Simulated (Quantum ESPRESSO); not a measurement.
Output of a Quantum ESPRESSO run (abridged):

```
     G-vector sticks info
     --------------------
     sticks:   dense  smooth     PW     G-vecs:    dense   smooth      PW
     Sum        4655    4655   1245               195849   195849   27317

     bravais-lattice index     =            8
     lattice parameter (alat)  =      15.4373  a.u.
     unit-cell volume          =    1849.6508 (a.u.)^3
     number of atoms/cell      =           18
     number of atomic types    =            3
     number of electrons       =       152.00
     number of Kohn-Sham states=           91
     kinetic-energy cutoff     =      85.0000  Ry
     charge density cutoff     =     340.0000  Ry
     scf convergence threshold =      1.0E-11
     mixing beta               =       0.3000
     number of iterations used =            8  plain     mixing
     Exchange-correlation= PBESOL
                           (   1   4  10   8   0   0   0)

     crystal axes: (cart. coord. in units of alat)
               a(1) = (   1.000000   0.000000   0.000000 )
               a(2) = (   0.000000   0.724144   0.000000 )
               a(3) = (   0.000000   0.000000   0.694305 )

     reciprocal axes: (cart. coord. in units 2 pi/alat)
               b(1) = (  1.000000  0.000000  0.000000 )
               b(2) = (  0.000000  1.380942  0.000000 )
               b(3) = (  0.000000  0.000000  1.440288 )

     ./Ca.upf
     Pseudo is Norm-conserving + core correction, Zval = 10.0
     Using radial grid of 1746 points,  6 beta functions with:

     ./Bi.upf
     Pseudo is Norm-conserving + core correction, Zval = 15.0
     Using radial grid of 1474 points,  8 beta functions with:

     ./O.upf
     Pseudo is Norm-conserving + core correction, Zval =  6.0
     Using radial grid of  936 points,  5 beta functions with:

     atomic species   valence    mass     pseudopotential
     Ca               10.00    40.07800     Ca( 1.00)
     Bi               15.00   208.98040     Bi( 1.00)
   [... lines left out ...]
        15        O      tau(  15) = (   0.5000000   0.1603254   0.0880032  )
        16        O      tau(  16) = (   0.0000000   0.5638182   0.4351560  )
        17        O      tau(  17) = (   0.5000000   0.5128675   0.2789858  )
        18        O      tau(  18) = (   0.0000000   0.2112761   0.6261386  )

     number of k points=     8  Fermi-Dirac smearing, width (Ry)=  0.0037
                       cart. coord. in units 2pi/alat
        k(    1) = (   0.0000000   0.0000000   0.0000000), wk =   0.1111111
        k(    2) = (   0.0000000   0.0000000   0.4800961), wk =   0.2222222
        k(    3) = (   0.0000000   0.4603138   0.0000000), wk =   0.2222222
        k(    4) = (   0.0000000   0.4603138   0.4800961), wk =   0.4444444
        k(    5) = (  -0.5000000   0.0000000   0.0000000), wk =   0.1111111
        k(    6) = (  -0.5000000   0.0000000   0.4800961), wk =   0.2222222
        k(    7) = (  -0.5000000   0.4603138   0.0000000), wk =   0.2222222
        k(    8) = (  -0.5000000   0.4603138   0.4800961), wk =   0.4444444

     Dense  grid:   195849 G-vectors     FFT dimensions: (  96,  72,  64)

     Initial potential from superposition of free atoms

     starting charge     151.9875, renormalised to     152.0000
     Self-consistent Calculation

     iteration #  1     ecut=    85.00 Ry     beta= 0.30
     Davidson diagonalization with overlap
     ethr =  1.00E-02,  avg # of iterations =  8.6

     total energy              =   -1202.70049262 Ry
     estimated scf accuracy    <       4.38400597 Ry

     iteration #  2     ecut=    85.00 Ry     beta= 0.30
     Davidson diagonalization with overlap
     ethr =  2.88E-03,  avg # of iterations =  2.0

     total energy              =   -1203.35379981 Ry
     estimated scf accuracy    <       0.22932052 Ry

     iteration #  3     ecut=    85.00 Ry     beta= 0.30
     Davidson diagonalization with overlap
     ethr =  1.51E-04,  avg # of iterations =  9.2

     total energy              =   -1203.38304688 Ry
     estimated scf accuracy    <       0.07714228 Ry

   [... 13 blocks of this kind left out ...]

     iteration # 17     ecut=    85.00 Ry     beta= 0.30
     Davidson diagonalization with overlap
     ethr =  1.18E-13,  avg # of iterations =  2.2

     total energy              =   -1203.38803989 Ry
     estimated scf accuracy    <          3.1E-11 Ry

     iteration # 18     ecut=    85.00 Ry     beta= 0.30
     Davidson diagonalization with overlap
     ethr =  1.00E-13,  avg # of iterations =  1.0
     End of self-consistent calculation

          k = 0.0000 0.0000 0.0000 ( 24491 PWs)   bands (ev):

   -31.1313 -31.1309 -15.8119 -15.7994 -15.7905 -15.7005 -15.5800 -15.4304
   -15.4284 -15.4261 -15.2891 -15.2871 -15.2860 -15.2775 -15.2672 -15.2640
   -15.2621 -15.2567 -15.2460 -15.2432 -15.2427 -15.2377 -12.5364 -12.5016
   -12.4914 -12.4090 -12.3922 -12.3833 -11.6608 -10.5453 -10.1052  -9.9373
    -9.8996  -9.8639  -9.8608  -9.7777  -9.7399  -8.5882  -8.5761  -8.5488
    -4.7135  -2.8781  -1.2569   0.7584   1.3195   1.4451   1.5836   1.5907
     1.7977   1.9866   3.6521   3.9842   4.1542   4.2205   4.3228   4.3257
     4.7060   4.8591   4.9016   5.0713   5.0738   5.1895   5.2421   5.2665
     5.2702   5.5345   5.5595   5.6267   5.6862   5.7755   5.8251   5.8891
     5.9503   6.0514   6.1735   6.2331   6.6730   7.8181   9.0632  10.4109
    11.9043  11.9282  12.0173  12.2157  12.7501  13.0646  13.6342  13.8383
    14.2008  14.2728  14.2741

          k = 0.0000 0.0000 0.4801 ( 24464 PWs)   bands (ev):

   -31.1311 -31.1310 -15.7830 -15.7419 -15.7087 -15.6986 -15.5562 -15.5283
   -15.5101 -15.4649 -15.2805 -15.2786 -15.2779 -15.2748 -15.2678 -15.2669
   -15.2629 -15.2541 -15.2533 -15.2522 -15.2476 -15.2442 -12.5465 -12.5181
   -12.4919 -12.4635 -12.4276 -12.4146 -11.2971 -10.6117 -10.4205 -10.0914
    -9.9397  -9.8996  -9.5888  -9.5269  -9.1774  -8.9302  -8.9172  -8.7112
    -4.0340  -2.4696  -2.3740  -0.9856   1.5338   1.7521   2.1611   2.4618
     2.9272   2.9348   3.5538   3.6939   3.9339   3.9391   4.0005   4.1839
     4.4097   4.8158   4.8297   4.9093   5.0780   5.2238   5.2376   5.2810
     5.3113   5.4524   5.4729   5.6027   5.7430   5.8172   5.8247   5.8994
     6.0231   6.0356   6.1257   6.1628   6.9289   7.9252   8.1024   9.2314
    12.0513  12.5249  12.6630  12.8845  13.1932  13.3212  13.8835  13.9860
    14.0058  14.0152  14.1941

   [... 6 blocks of this kind left out ...]

     the Fermi energy is     6.5016 ev

!    total energy              =   -1203.38803989 Ry
     estimated scf accuracy    <          8.3E-12 Ry
     smearing contrib. (-TS)   =      -0.00016492 Ry
   [... lines left out ...]
     atom    6 type  2   force =     0.00103482   -0.00108985   -0.00052799
     atom    7 type  3   force =     0.00341594   -0.00452156    0.00226031
     atom    8 type  3   force =    -0.00341594    0.00452156    0.00226031
     atom    9 type  3   force =    -0.00341594   -0.00452156    0.00226031
     atom   10 type  3   force =     0.00341594    0.00452156    0.00226031
     atom   11 type  3   force =    -0.00319016   -0.00501804   -0.00540834
     atom   12 type  3   force =     0.00319016    0.00501804   -0.00540834
     atom   13 type  3   force =     0.00319016   -0.00501804   -0.00540834
     atom   14 type  3   force =    -0.00319016    0.00501804   -0.00540834
     atom   15 type  3   force =     0.00000000    0.00303897   -0.00270386
     atom   16 type  3   force =     0.00000000   -0.00303897   -0.00270386
     atom   17 type  3   force =     0.00000000   -0.00173611    0.00888837
     atom   18 type  3   force =     0.00000000    0.00173611    0.00888837

     Total force =     0.024880     Total SCF correction =     0.000004

          total   stress  (Ry/bohr**3)                   (kbar)     P=      -58.66
  -0.00039338   0.00000000   0.00000000          -57.87        0.00        0.00
   0.00000000  -0.00040610   0.00000000            0.00      -59.74        0.00
   0.00000000   0.00000000  -0.00039675            0.00        0.00      -58.36

   JOB DONE.
```

Q: Reconstruct the input of this run.

A: Other spellings and defaults could give the same log, and not every line can be read from it. The input that was run (DFT, PBEsol, plane waves, PseudoDojo standard norm-conserving (PBESOL) pseudopotentials):

```fortran
&control
    calculation = 'scf',
    prefix = 'Ca(BiO3)2',
    outdir = './work',
    pseudo_dir = './',
    tprnfor = .true.,
    tstress = .true.,
/
&system
    ibrav = 8,
    celldm(1) = 15.4373049929,
    celldm(2) = 0.724143629569,
    celldm(3) = 0.694305471737,
    nat = 18,
    ntyp = 3,
    ecutwfc = 85,
    occupations = 'smearing',
    smearing = 'fd',
    degauss = 0.0036749,
/
&electrons
    conv_thr = 1.0e-11,
    mixing_beta = 0.3,
/
ATOMIC_SPECIES
Ca    40.0780  Ca.upf
Bi   208.9804  Bi.upf
O     15.9990  O.upf
ATOMIC_POSITIONS alat
Ca    0.5000000000    0.2372222116    0.3622747090
Ca    0.0000000000    0.4869214180    0.0151219732
Bi    0.2501600000    0.5525505551    0.3500341036
Bi    0.2498400000    0.1715930745    0.0028813677
Bi    0.7498400000    0.5525505551    0.3500341036
Bi    0.7501600000    0.1715930745    0.0028813677
O     0.6893000000    0.0502121193    0.4718222264
O     0.8107000000    0.6739315103    0.1246694905
O     0.3107000000    0.0502121193    0.4718222264
O     0.1893000000    0.6739315103    0.1246694905
O     0.3032100000    0.3902772092    0.5529518208
O     0.1967900000    0.3338664204    0.2057990849
O     0.6967900000    0.3902772092    0.5529518208
O     0.8032100000    0.3338664204    0.2057990849
O     0.5000000000    0.1603253996    0.0880032185
O     0.0000000000    0.5638182300    0.4351559544
O     0.5000000000    0.5128674842    0.2789858246
O     0.0000000000    0.2112761454    0.6261385605
K_POINTS automatic
2 3 3  0 0 0
```

The starting cell comes from a database of computed structures (which also holds hypothetical and non-ambient phases and stackings), without a prior relaxation at this level. With a pressure of about -6 GPa the cell is away from its equilibrium volume at this level.
